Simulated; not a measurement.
# 2HA TaS2 (model structure) (like a known undistorted form, which takes a superstructure on cooling)

These are PBE-D3(BJ) (PAW) values and carry that method's errors.

Cell: relaxed at this level.

```yaml
interlayer_binding_energy: 35.9 meV/Å²
layer_repeat_distance: 5.869 Å
```

Spin–orbit coupling is not included.

Static lattice: no zero-point or thermal effects.

A model structure was made by putting elements into a prototype or built by hand; here it ended with the formula and space group of a phase in our tables.
